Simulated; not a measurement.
Input for PtTe2 monolayer (PtTe2 octahedral (1T)):

Input:
```yaml
crystal:
  lattice:
    - [4.0, 0.0, 0.0]
    - [-2.0, 3.4641016, 0.0]
    - [0.0, 0.0, 20.78]
  atoms:
    - { symbol: Te, position: [0.6666667, 0.3333333, 0.4331088] }
    - { symbol: Pt, position: [0.0, 0.0, 0.5] }
    - { symbol: Te, position: [0.3333333, 0.6666667, 0.5668912] }
basis:
  ecutwfc: 420
  ecutrho_ratio: 4
  xc_grid: 2
kpoints:
  mp_grid: { grid: [15, 15, 1] }
hamiltonian:
  xc: pbe
  dispersion: d3bj
  pseudopotentials: { kind: paw }
scf:
  n_extra_bands: 15
  occupations: { method: fermi_dirac, width: 0.05 }
output:
  forces: true
  stress: true
relax:
  f_tol: 0.01
  max_steps: 60
  cell: { fix: [c, alpha, beta], stress_tol: 0.02 }
```

Level of theory: PBE+D3(BJ) (plane waves to 420 eV, PAW). Spin–orbit coupling is left out. Its k-point mesh 15×15×1, Fermi–Dirac width 0.05 eV.

What does the end of the output print (band table and long remarks left out, numbers rounded to eight decimals)?


```
SCF converged after 7 iterations
Free energy (F): -26485.044755 eV
Harris-Foulkes:  -26485.044755 eV  (|F-HF|=3.64e-12)
Internal energy: -26485.044675 eV  (E = F + TS)
E sigma→0 (E₀):  -26485.044715 eV
Entropy (-TS):   -0.000080 eV (-0.027 meV/atom)
Fermi energy:    0.306315 eV
--- Per-component energies (eV) ---
  E_band       = -1361.072577
  E_kinetic    = 999.506914
  E_local      = -40574.767305  (includes V_loc(G=0)·N_el)
  E_nonlocal   = -421.732235
  E_hartree    = 20098.460612
  E_xc         = -510.628257
  E_vxc        = -511.416177  (∫ρ·V_xc dr)
  E_paw        = -18779.246661  (= ΣΔE_a)
  E_vpaw       = -1049.584890  (= ΣTr[D̂ρ^β])
  E_aug_tail   = -0.000151  (compensation charges beyond the density's cutoff)
  E_ewald      = 12704.400465
  E_disp       = -1.038058  (pairwise vdW)
  E_smearing   = -0.000080  (= −TS)
  E_closure    = 0.000000  (closes the sum)
  Σ components = -26485.044755   (vs F -26485.044755, Δ=0.00e0)
--- Forces (eV/Å), atoms counted from 1 ---
  atom   1  Te    0.00000000     0.00000000    -0.00231949
  atom   2  Pt     0.00000000     0.00000000     0.00000000
  atom   3  Te     0.00000000    0.00000000     0.00231949
  max |Σ_I F_I| component: 7.24e-28 eV/Å
--- Stress (GPa, compression-positive) ---
        0.004705       0.000000      0.000000
        0.000000       0.004705      0.000000
        0.000000      0.000000       0.000011
  P = ⅓ Tr σ = 0.0031 GPa (0.031 kbar)
--- Relaxed structure (4 steps of the walk, 3 accepted, 1 SCFs on fresh bases) ---
  F+E_penalty+E_count = -26485.04475501 eV   max|allowed force component| = 2.319e-3 eV/Å   (the final SCF, on the basis selected at the relaxed cell)
  cell:  # Å, volume = 284.1306 Å³
    - [3.97347915, 0.0, 0.0]
    - [-1.98673957, 3.44113389, 0.0]
    - [0.0, 0.0, 20.78]
  atoms:
    - { symbol: Te, position: [0.66666667, 0.33333333, 0.43223886] }
    - { symbol: Pt, position: [0.0, 0.0, 0.5] }
    - { symbol: Te, position: [0.33333333, 0.66666667, 0.56776114] }
```

Cost: very roughly 50 core-seconds.
